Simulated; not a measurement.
**(Si)1/(GaP)3 zinc blende (110) superlattice on Si**

A (110) superlattice of 1 layers of Si and 3 of GaP (both in the zinc blende type), in-plane lattice that of Si; the cell holds Si2Ga3P3.

All values below come from PBE (plane waves to 420 eV, PAW). No spin–orbit coupling; PBE gaps are too small against experiment. Its k-point mesh 6×5×3, Fermi–Dirac width 0.01 eV.

- period: 7.80 Å
- in-plane lattice vector: 3.869 Å
- strain of bulk GaP held on this lattice, in plane and along the normal: -0.63 and -0.70 %, then +0.36 %
- PBE gap of the superlattice over the mesh and listed points off it: 0.86 eV

```xyz
8
Lattice="3.8690 0.0000 0.0000 0.0000 5.4673 0.0000 0.0000 0.0000 7.8002" Properties=species:S:1:pos:R:3 pbc="T T T"
Si     0.0000    -0.0649     0.0000
Si     1.9345     1.2643     0.0000
Ga     1.9345     2.7146     1.9071
P      0.0000     4.1254     1.9259
Ga     0.0000     0.0761     3.9001
P      1.9345     1.4465     3.9001
Ga     1.9345     2.7146     5.8931
P      0.0000     4.1254     5.8742
```
